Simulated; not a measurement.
# ZnSiP2 with two functionals, Si → Sn

Start from ZnSiP2 in the chalcopyrite structure (space group I-42d, No. 122; a = 5.419 Å, c = 10.539 Å).

(Cell as relaxed with PBE.)

Levels (PAW): PBE (420 eV, spin-orbit coupling left out); r2SCAN (500 eV, no spin-orbit coupling).

Each level relaxes its own structure.

| base | PBE | r2SCAN |
|---|---|---|
| volume per atom | 19.34 Å³ | 18.92 Å³ |
| lattice parameter a | 5.419 Å | 5.378 Å |
| band gap | 1.36 eV | 1.55 eV |

Now apply this change: every Si is replaced by Sn; the structure is relaxed again.

| quantity | PBE | r2SCAN |
|---|---|---|
| electron mass | 0.061 mₑ along c, 0.058 mₑ across (at Γ) | 0.10 mₑ along c, 0.094 mₑ across (at Γ) |
| gap character | direct at Γ | direct at Γ |
| valence-band top at Γ (three highest levels, from the VBM) | 0.00, 0.00, 0.00 eV | 0.00, 0.00, -0.01 eV |
| band gap | 0.68 eV | 1.25 eV |

PBE's band gap lies 0.57 eV below r2SCAN's; the two agree on the gap character. Neither level is exact; r2SCAN is the comparison here, not a measurement.

Effective masses come from finite differences of ±0.01 Å⁻¹. Stability against distortions was not tested.
